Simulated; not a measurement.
Results of Hartree–Fock (plane waves, PAW) for cubic perovskite KZnF₃.

Run with plane-wave cutoff 460 eV, 6×6×6 k mesh, Fermi–Dirac smearing 0.01 eV, scalar-relativistic PAW data made under PBE.

Response to compression and expansion:

```
V (Å³/atom)  P (GPa)  direct gap at Γ (eV)  smallest gap on the k mesh (eV)
-----------  -------  --------------------  -------------------------------
13.051          4.49                18.846                           17.315
13.394          2.10                18.579                           17.161
13.782         -0.22                18.294                           16.993
14.081         -1.78                18.083                           16.865
14.425         -3.34                17.852                           16.722
```

The fundamental gap (17.01 eV at the equilibrium volume, on the SCF mesh) lies elsewhere than Γ–Γ.

Note: each row is a single point with the cell held cubic and the atoms on their ideal perovskite sites; distorted cells were not tried.
